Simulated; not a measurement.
Consider this model of amorphous Zr22O42 on rock-salt TiN (111). The frame is taken from a snapshot of dynamics held at 300 K (mean kinetic temperature of the stretch 308 K), run with the CHGNet potential and a short-range wall. O and N atoms were pushed apart under 1.9 Å during the dynamics, to hinder bonds among them. The film was packed at a set density and make-up, and crystal atoms are held in the hot stages. The stretch lasted under a few ps.

```
Ti18Zr11N24O21
1.0
    9.00904     0.00000     0.00000
    0.00000    10.40274     0.00000
    0.00000     0.00000    19.40110
N Ti Zr O
48 36 22 42
Direct
  0.16116   0.08360   0.02347
  0.00783   0.33223   0.02198
  0.15022   0.57307   0.01581
  0.00236   0.83910   0.01968
  0.49938   0.09406   0.01622
  0.32588   0.34669   0.01766
  0.51069   0.58805   0.01937
  0.34146   0.81868   0.02133
  0.84643   0.09617   0.01889
  0.65872   0.33593   0.02671
  0.82985   0.59417   0.01610
  0.67928   0.84416   0.03021
  0.00000   0.00000   0.14184
  0.16667   0.25000   0.14184
  0.00000   0.50000   0.14184
  0.16667   0.75000   0.14184
  0.33333   0.00000   0.14184
  0.50000   0.25000   0.14184
  0.33333   0.50000   0.14184
  0.50000   0.75000   0.14184
  0.66666   0.00000   0.14184
  0.83333   0.25000   0.14184
  0.66666   0.50000   0.14184
  0.83333   0.75000   0.14184
  0.16667   0.41667   0.26823
  0.00000   0.16667   0.26823
  0.16667   0.91666   0.26823
  0.00000   0.66667   0.26823
  0.50000   0.41667   0.26823
  0.33333   0.16667   0.26823
  0.50000   0.91666   0.26823
  0.33333   0.66667   0.26823
  0.83333   0.41667   0.26823
  0.66666   0.16667   0.26823
  0.83333   0.91666   0.26823
  0.66666   0.66667   0.26823
  0.16267   0.08527   0.38497
  0.99644   0.33376   0.38452
  0.17165   0.58451   0.38758
  0.00177   0.84567   0.39112
  0.49816   0.08078   0.38168
  0.32744   0.33840   0.38326
  0.48867   0.59011   0.38538
  0.33433   0.82757   0.39003
  0.83324   0.08897   0.38736
  0.65202   0.32728   0.39662
  0.83520   0.58275   0.40033
  0.67040   0.82974   0.38478
  0.01952   0.16748   0.07481
  0.17436   0.43558   0.07351
  0.00159   0.66612   0.06068
  0.17619   0.89660   0.06243
  0.34301   0.17765   0.06145
  0.49230   0.42986   0.05767
  0.44821   0.70240   0.93868
  0.47999   0.89631   0.07604
  0.66591   0.16593   0.06621
  0.83159   0.42745   0.06397
  0.66893   0.68064   0.07035
  0.84398   0.92454   0.06482
  0.16667   0.08333   0.20503
  0.00000   0.33333   0.20503
  0.16667   0.58334   0.20503
  0.00000   0.83334   0.20503
  0.50000   0.08333   0.20503
  0.33333   0.33333   0.20503
  0.50000   0.58334   0.20503
  0.33333   0.83334   0.20503
  0.83333   0.08333   0.20503
  0.66666   0.33333   0.20503
  0.83333   0.58334   0.20503
  0.66666   0.83334   0.20503
  0.99276   0.99739   0.34046
  0.16548   0.24063   0.33919
  0.98507   0.49318   0.33524
  0.16597   0.75233   0.34703
  0.33893   0.99573   0.33759
  0.49070   0.25140   0.33941
  0.34094   0.50374   0.33211
  0.51475   0.74920   0.33468
  0.66572   0.00077   0.34107
  0.81997   0.26241   0.34067
  0.65130   0.48083   0.44694
  0.83244   0.73371   0.34926
  0.54293   0.25095   0.63977
  0.07485   0.68705   0.61542
  0.92818   0.19345   0.92359
  0.37950   0.97583   0.74753
  0.64387   0.75925   0.78472
  0.16088   0.98078   0.49488
  0.50560   0.59860   0.65374
  0.77690   0.10221   0.78682
  0.14551   0.44791   0.91967
  0.39122   0.69170   0.48210
  0.99688   0.53195   0.48212
  0.51026   0.05625   0.90480
  0.17061   0.37090   0.63189
  0.93602   0.05912   0.62441
  0.54168   0.90233   0.59760
  0.03847   0.88641   0.78726
  0.36263   0.30760   0.49630
  0.83958   0.60131   0.89429
  0.78112   0.19768   0.49810
  0.81465   0.40940   0.72440
  0.18534   0.23564   0.79052
  0.23494   0.62060   0.78389
  0.94797   0.27137   0.76838
  0.39029   0.37097   0.59478
  0.31732   0.60142   0.89347
  0.21005   0.42408   0.81242
  0.48254   0.49617   0.50222
  0.67234   0.24116   0.73079
  0.69927   0.71420   0.69326
  0.79229   0.21397   0.60422
  0.32710   0.28070   0.70775
  0.25514   0.83577   0.80372
  0.45220   0.82785   0.68643
  0.14891   0.04619   0.74721
  0.08489   0.20470   0.62776
  0.94483   0.04347   0.85559
  0.76977   0.53590   0.79800
  0.37118   0.12370   0.83153
  0.64150   0.45134   0.65815
  0.53322   0.70229   0.56565
  0.84555   0.79220   0.83482
  0.13987   0.38970   0.52590
  0.45904   0.63364   0.76322
  0.59509   0.97428   0.79321
  0.73459   0.97903   0.57719
  0.45998   0.06115   0.65617
  0.91349   0.64458   0.55122
  0.19383   0.65115   0.52669
  0.06499   0.72557   0.72343
  0.86053   0.97246   0.71915
  0.80432   0.40742   0.49946
  0.69693   0.17509   0.88566
  0.90527   0.39782   0.90520
  0.05276   0.60944   0.86887
  0.55717   0.21493   0.52536
  0.07422   0.89302   0.59233
  0.98545   0.48139   0.66455
  0.96263   0.07855   0.51201
  0.38241   0.89635   0.52064
  0.46551   0.87346   0.90336
  0.61788   0.67128   0.89068
  0.28211   0.13801   0.51042
  0.26740   0.57088   0.66259
  0.13403   0.25003   0.89616
```

Calculation: PBE, scalar-relativistic without spin-orbit coupling (plane waves to 420 eV, PAW). Sampling: a 2×2×1 Γ-centred mesh; Fermi-Dirac width 0.1 eV; no spin polarisation.

### Question
What static pressure (without the ions' kinetic part) does the frame have on this sampling and cutoff?

### Answer
-2.84 GPa

### Question
What forces act on the atoms?

### Answer

```csv
atom,Fx,Fy,Fz
N1,1.53,0.08,0.44
N2,-0.32,0.13,1.06
N3,-0.72,0.07,0.06
N4,-0.01,-0.94,0.17
N5,0.07,-0.72,-0.10
N6,-0.35,-0.88,-0.08
N7,0.51,0.94,-0.20
N8,-0.22,0.76,0.39
N9,-0.68,-0.42,0.60
N10,1.73,-0.45,-0.07
N11,0.16,-0.71,0.19
N12,-1.97,-0.71,-0.51
N13,0.06,0.08,1.30
N14,0.47,0.04,1.38
N15,-0.14,0.33,0.43
N16,-0.79,0.31,1.58
N17,0.28,-0.34,0.50
N18,-0.31,-0.46,0.59
N19,-0.08,-0.58,1.69
N20,0.67,0.30,1.76
N21,0.13,0.62,1.21
N22,-0.05,0.14,1.22
N23,0.33,0.27,0.73
N24,0.24,0.04,1.01
N25,-0.43,0.09,-1.04
N26,0.07,0.20,-0.82
N27,0.03,-0.06,-0.47
N28,-0.35,-0.08,0.04
N29,-0.68,-0.53,-1.25
N30,-0.26,-0.15,-0.25
N31,-0.07,0.00,-0.44
N32,-0.15,0.14,-0.91
N33,0.45,-0.30,-0.80
N34,-0.12,0.33,-0.35
N35,0.10,0.40,-0.58
N36,0.36,0.74,-1.06
N37,0.41,-1.36,0.43
N38,-0.42,0.59,-0.03
N39,-1.23,-0.22,0.10
N40,0.31,-1.26,0.15
N41,-0.16,0.33,0.20
N42,0.31,-0.77,0.48
N43,0.51,0.83,0.37
N44,0.12,0.63,-0.04
N45,-0.98,0.58,-0.24
N46,0.33,-1.01,-0.62
N47,0.59,-0.57,-0.26
N48,-0.22,0.16,-0.07
Ti49,-0.73,0.52,-0.86
Ti50,-0.58,-0.94,-0.35
Ti51,1.10,0.48,0.23
Ti52,0.08,1.10,-0.06
Ti53,-1.85,-0.40,-0.04
Ti54,0.55,1.28,1.28
Ti55,-0.25,-0.22,0.62
Ti56,1.36,1.10,-1.38
Ti57,0.78,0.88,-0.33
Ti58,-0.23,-1.52,-0.59
Ti59,-0.94,-1.11,-0.55
Ti60,0.20,0.38,0.11
Ti61,0.07,-0.40,-0.39
Ti62,-0.13,-0.26,-0.43
Ti63,0.44,0.73,-1.04
Ti64,0.16,-0.18,-0.62
Ti65,0.33,0.04,-1.02
Ti66,0.14,0.24,-0.90
Ti67,0.24,-0.28,-0.92
Ti68,-0.68,-0.84,-0.70
Ti69,-0.08,0.11,-0.50
Ti70,-0.24,0.56,-0.16
Ti71,-0.72,0.19,0.02
Ti72,0.47,0.14,-0.24
Ti73,-0.22,0.51,-0.20
Ti74,-0.81,1.14,-0.22
Ti75,1.14,0.02,-0.69
Ti76,-0.39,-0.68,-0.60
Ti77,-0.29,-0.06,0.43
Ti78,0.72,0.17,-0.50
Ti79,-0.04,0.45,1.27
Ti80,-0.47,-0.89,0.40
Ti81,0.57,-0.12,0.36
Ti82,0.16,-0.73,-0.33
Ti83,0.34,0.19,-0.50
Ti84,-0.30,1.49,-0.40
Zr85,-0.12,-0.41,0.46
Zr86,-0.13,0.94,2.10
Zr87,-1.19,1.23,0.83
Zr88,-0.78,0.59,-0.21
Zr89,0.31,-0.50,0.00
Zr90,0.83,1.06,0.61
Zr91,-0.08,1.09,1.94
Zr92,-0.70,1.01,0.02
Zr93,-0.46,0.12,-0.73
Zr94,-0.49,0.03,0.30
Zr95,1.10,-0.98,0.87
Zr96,-0.03,0.30,-0.90
Zr97,0.32,0.48,1.00
Zr98,-0.10,-0.73,-0.46
Zr99,-0.09,0.51,-0.24
Zr100,-1.12,-0.32,0.21
Zr101,-0.48,0.27,-0.05
Zr102,-0.54,-0.82,-1.44
Zr103,-0.75,0.49,1.21
Zr104,0.72,1.03,0.36
Zr105,0.39,-0.57,-0.71
Zr106,0.72,0.08,-0.20
O107,0.38,-1.22,0.44
O108,0.01,-0.38,0.22
O109,0.31,0.07,-0.06
O110,0.06,1.37,-0.14
O111,0.72,0.33,-1.13
O112,-0.28,-0.13,-0.11
O113,-0.34,-0.56,-0.70
O114,-0.41,0.28,-0.36
O115,-0.61,-0.02,0.45
O116,-0.31,-0.36,-0.11
O117,-0.56,0.03,0.18
O118,0.85,-0.54,-0.41
O119,-0.84,-1.52,0.42
O120,0.41,0.12,-0.33
O121,0.19,-0.14,0.12
O122,-0.03,-0.33,0.41
O123,-0.51,-1.02,-0.29
O124,-0.07,0.45,-0.28
O125,0.31,-0.32,-0.21
O126,-0.02,0.65,-0.65
O127,-0.48,-0.63,-0.01
O128,0.05,-0.34,0.25
O129,-0.31,-0.25,0.13
O130,0.54,0.77,-0.32
O131,-0.11,-0.12,0.03
O132,0.61,0.28,-0.43
O133,0.21,0.26,0.06
O134,1.03,0.49,-0.22
O135,0.58,-0.21,0.43
O136,0.33,-1.19,-0.41
O137,0.40,0.94,0.34
O138,0.04,0.34,-0.36
O139,0.79,0.06,0.44
O140,0.38,-0.08,-0.46
O141,0.51,-0.16,-0.27
O142,0.71,0.21,0.17
O143,-0.70,-0.86,-0.10
O144,0.11,0.83,0.07
O145,0.84,-0.52,-0.23
O146,-1.51,-1.42,0.01
O147,-0.12,0.61,0.23
O148,0.59,-0.28,0.06
```
(forces in eV/Å)
